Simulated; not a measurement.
AlB2-type AlB₂ was calculated with RPBE (plane waves, PAW).

Settings: plane-wave cutoff 520 eV, 24×24×18 k mesh (along the axes of the cell as run), Fermi–Dirac smearing 0.05 eV, scalar-relativistic PAW data made under PBE.

Cell (relaxed at this level):

```cif
data_AlB2
_chemical_formula_sum 'Al1 B2'
_space_group_name_H-M_alt 'P6/mmm'
_space_group_IT_number 191
_space_group_name_Hall '-P 6 2'
_cell_length_a 3.02373
_cell_length_b 3.02373
_cell_length_c 3.31622
_cell_angle_alpha 90.000
_cell_angle_beta 90.000
_cell_angle_gamma 120.000
loop_
_atom_site_label
_atom_site_type_symbol
_atom_site_symmetry_multiplicity
_atom_site_Wyckoff_symbol
_atom_site_fract_x
_atom_site_fract_y
_atom_site_fract_z
_atom_site_occupancy
Al1 Al 1 a 0.00000 0.00000 0.00000 1
B1 B 2 d 0.33333 0.66667 0.50000 1
```

Question: Give the computed bulk modulus and pressure derivative B′ of the bulk modulus.

Answer: 
* **bulk modulus**: 172 GPa
* **pressure derivative B′ of the bulk modulus**: 3.9

The run finds no gap.

Measured, for comparison: bulk modulus 170 ± 1 GPa (300 K, not corrected to a static lattice, Al-deficient sample, Al0.89B2; as tabulated in Loa et al. (2002), arXiv:cond-mat/0206051). Computed (rounded) less measured: bulk modulus +1 %. A static lattice is as a rule a little smaller and stiffer than an uncorrected measurement, which narrows the difference in the bulk modulus and would widen misses of the other sign.

Note: the bulk modulus comes from volumes at which shape and atoms were relaxed.
